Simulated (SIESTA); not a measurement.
## A self-consistent single point of a (001) slab of Ag (cut from a parent of space group no. 225; 4 atoms in the cell) with SIESTA

Level of theory: GGA PBE, numerical atomic orbitals TZP, PseudoDojo PBE standard norm-conserving potentials (rewritten from UPF to PSML) (SIESTA).

This input was run:

```
# files in the folder: Ag.psml (PseudoDojo PBE standard)
SystemName  Ag
SystemLabel ag

NumberOfAtoms                4
NumberOfSpecies              1
%block ChemicalSpeciesLabel
  1 47 Ag
%endblock ChemicalSpeciesLabel
LatticeConstant              1.0 Ang
%block LatticeVectors
     2.906527000    0.000000000    0.000000000
    -2.906527000    2.906527000    0.000000000
     0.000000000    0.000000000   20.165700000
%endblock LatticeVectors
AtomicCoordinatesFormat      ScaledCartesian
%block AtomicCoordinatesAndAtomicSpecies
     0.000000000    0.000000000    9.055205928  1
    -1.453263500    1.453263500    6.999998447  1
     0.000000000    0.000000000   13.165701553  1
    -1.453263500    1.453263500   11.110494072  1
%endblock AtomicCoordinatesAndAtomicSpecies

XC.functional                GGA
XC.authors                   PBE
PAO.BasisSize                TZP
PAO.EnergyShift              0.01 Ry
MeshCutoff                   350 Ry
%block kgrid.MonkhorstPack
    7   0   0  0.0
    0   7   0  0.0
    0   0   1  0.0
%endblock kgrid.MonkhorstPack
OccupationFunction           FD
ElectronicTemperature        0.1 eV

MaxSCFIterations             150
SCF.Mixer.Method             Pulay
SCF.Mixer.Weight             0.1
SCF.Mixer.History            6
SCF.DM.Tolerance             1.0E-05
Diag.ParallelOverK           true
WriteForces                  true
Charge.Mulliken              end
```

Output (repeated stretches shortened):

```
reinit: Reading from file input.fdf

reinit: System Name: Ag
reinit: System Label: ag

coor:   Atomic-coordinates input format  =     Cartesian coordinates
coor:                                          (in units of alat)

siesta: Atomic coordinates (Bohr) and species
siesta:      0.00000   0.00000  17.11186  1        1
siesta:     -2.74627   2.74627  13.22808  1        2
siesta:      0.00000   0.00000  24.87957  1        3
siesta:     -2.74627   2.74627  20.99579  1        4

siesta: System type = slab

initatomlists: Number of atoms, orbitals, and projectors:      4   100    72

siesta: ******************** Simulation parameters ****************************
redata: Spin configuration                          = none
redata: Time-Reversal Symmetry                      = T
redata: Number of Atomic Species                    =        1
redata: Mesh Cutoff                                 =   350.0000 Ry
redata: Net charge of the system                    =     0.0000 |e|
redata: Min. number of SCF Iter                     =        0
redata: Max. number of SCF Iter                     =      150
redata: SCF convergence failure will abort job
redata: SCF mix quantity                            = Hamiltonian
redata: Mix DM or H after convergence               =   F
redata: Recompute H after scf cycle                 =   F
redata: Mix DM in first SCF step                    =   T
redata: No kicks to SCF
redata: DM Mixing Weight for Kicks                  =     0.5000
redata: Require Harris convergence for SCF          =   F
redata: Harris energy tolerance for SCF             =     0.000100 eV
redata: Require DM convergence for SCF              =   T
redata: DM tolerance for SCF                        =     0.000010
redata: Require EDM convergence for SCF             =   F
redata: EDM tolerance for SCF                       =     0.001000 eV
redata: Require H convergence for SCF               =   T
   [... lines left out ...]
diag: Parallel distribution                         =     1 x     1
diag: Used triangular part                          = Lower
diag: Absolute tolerance                            =  0.100E-15
diag: Orthogonalization factor                      =  0.100E-05
diag: Memory factor                                 =  1.0000

superc: Internal auxiliary supercell:     9 x     5 x     1  =      45
superc: Number of atoms, orbitals, and projectors:    180   4500   3240

                        Single-point calculation

superc: Internal auxiliary supercell:     9 x     5 x     1  =      45
superc: Number of atoms, orbitals, and projectors:    180   4500   3240

outcell: Unit cell vectors (Ang):
        2.906527    0.000000    0.000000
       -2.906527    2.906527    0.000000
        0.000000    0.000000   20.165700

outcell: Cell vector modules (Ang)   :    2.906527    4.110450   20.165700
outcell: Cell angles (23,13,12) (deg):     90.0000     90.0000    135.0000
outcell: Cell volume (Ang**3)        :    170.3578
new_DM -- step:     1
Initializing Density Matrix...

Attempting to read DM from file... Failed...
DM filled with atomic data:

InitMesh: MESH = 32 x 48 x 256 = 393216
InitMesh: Mesh cutoff (required, used) =   350.000   418.758 Ry

stepf: Fermi-Dirac step function
        iscf     Eharris(eV)        E_KS(eV)     FreeEng(eV)     dDmax    Ef(eV) dHmax(eV)
   scf:    1   -16797.818952   -16845.121083   -16845.218066  2.788928 -0.858465 26.253808
   scf:    2   -16867.859039   -16859.092574   -16859.150745  0.375249 -2.004839 11.285985
   scf:    3   -16868.808411   -16864.373452   -16864.425266  0.449682 -2.486309  6.367169
   scf:    4   -16869.202151   -16867.387868   -16867.435849  0.496409 -3.033901  1.401292
   scf:    5   -16867.578640   -16867.547363   -16867.596481  0.149211 -3.173654  0.587613
   scf:    6   -16867.548567   -16867.555525   -16867.607179  0.026006 -3.097280  0.274301
   [... 5 lines left out ...]
   scf:   12   -16867.558505   -16867.558502   -16867.609953  0.000155 -3.156852  0.000593
   scf:   13   -16867.558497   -16867.558500   -16867.609953  0.000049 -3.157086  0.000342
   scf:   14   -16867.558494   -16867.558497   -16867.609953  0.000065 -3.157402  0.000215
   scf:   15   -16867.558497   -16867.558497   -16867.609953  0.000030 -3.157333  0.000164
   scf:   16   -16867.558497   -16867.558497   -16867.609953  0.000008 -3.157304  0.000120
SCF Convergence by DM+H criterion
max |DM_out - DM_in|         :     0.0000076718
max |H_out - H_in|      (eV) :     0.0001201232
SCF cycle converged after 16 iterations

Using DM_out to compute the final energy and forces

siesta: E_KS(eV) =           -16867.5585

siesta: E_KS - E_eggbox =    -16867.5585

siesta: Atomic forces (eV/Ang):
     1    0.000000   -0.000000   -0.209218
     2   -0.000000   -0.000000    0.204154
     3   -0.000000    0.000000   -0.204154
     4    0.000000    0.000000    0.209218
   Tot   -0.000000    0.000000    0.000000
   Max    0.209218
   Res    0.119339    sqrt( Sum f_i^2 / 3N )
   Max    0.209218    constrained

Stress tensor Voigt[x,y,z,yz,xz,xy] (kbar):       12.46       12.79        7.62       -0.00       -0.00        0.17
(Free)E + p*V (eV/cell)   -16868.7751
Target enthalpy (eV/cell)   -16867.6100

siesta: Program's energy decomposition (eV):
siesta: Ebs     =     -2463.689512
siesta: Eions   =     22118.688439
siesta: Ena     =      2059.849629
siesta: Ekin    =      5769.634517
siesta: Enl     =      -211.715068
siesta: Eso     =         0.000000
siesta: Edftu   =         0.000000
siesta: DEna    =       148.364567
siesta: DUscf   =         4.713879
siesta: DUext   =         0.000000
siesta: Ex      =     -2382.564286
siesta: Ec      =      -137.153295
siesta: Exc     =     -2519.717581
siesta: Eharris =    -16867.558497
siesta: Etot    =    -16867.558497
siesta: FreeEng =    -16867.609953

siesta: Atomic forces (eV/Ang):
siesta:      1    0.000000   -0.000000   -0.209218
siesta:      2   -0.000000   -0.000000    0.204154
siesta:      3   -0.000000    0.000000   -0.204154
siesta:      4    0.000000    0.000000    0.209218
siesta: ----------------------------------------
siesta:    Tot   -0.000000    0.000000    0.000000

siesta: Stress tensor (static) (eV/Ang**3):
siesta:     0.007778    0.000109   -0.000000
siesta:     0.000109    0.007984   -0.000000
siesta:    -0.000000   -0.000000    0.004756

siesta: Cell volume =        170.357801 Ang**3

siesta: Pressure (static):
siesta:                Solid            Molecule  Units
   [... lines left out ...]
siesta:         -10.95782051         -8.35975978  kBar
   [... lines left out ...]
               4dx2-y2
   1 19.120   1.992   0.884  -0.649   0.604   2.006   2.005   2.006   0.249
              0.284   0.249   1.695   1.644   1.704   1.644   1.633   0.046

              0.028   0.046   0.028   0.025   0.174   0.218   0.158   0.218

              0.227
   2 18.880   1.996   0.702  -0.514   0.570   2.006   2.005   2.006   0.214
              0.110   0.214   1.791   1.724   1.714   1.725   1.648   0.033

              0.016   0.012   0.016  -0.001   0.108   0.174   0.200   0.174

              0.238
   3 18.880   1.996   0.702  -0.514   0.570   2.006   2.005   2.006   0.214
              0.110   0.214   1.791   1.724   1.714   1.725   1.648   0.033

              0.016   0.012   0.016  -0.001   0.108   0.174   0.200   0.174

              0.238
   4 19.120   1.992   0.884  -0.649   0.604   2.006   2.005   2.006   0.249
              0.284   0.249   1.695   1.644   1.704   1.644   1.633   0.046

              0.028   0.046   0.028   0.025   0.174   0.218   0.158   0.218

              0.227

mulliken: Qtot =       76.000

Mulliken Atomic Populations:
Atom #   charge [q] valence [e]  Species
     1    -0.120233   19.120233  Ag
     2     0.120233   18.879767  Ag
     3     0.120233   18.879767  Ag
     4    -0.120233   19.120233  Ag
 Total    -0.000000

siesta: Electric dipole (a.u.)  =   -0.000000   -0.000000   -0.000000
siesta: Electric dipole (Debye) =   -0.000000   -0.000000   -0.000000
```

The run converged in 16 iterations.

The starting cell has typed, rounded lattice constants, without a prior relaxation at this level. The slab is cut from that crystal, and its faces are unrelaxed. Its lattice was rescaled by up to half a per cent. Values carry the incompleteness of an atom-centred basis.

Cost on one core of a shared machine: roughly 50 s.
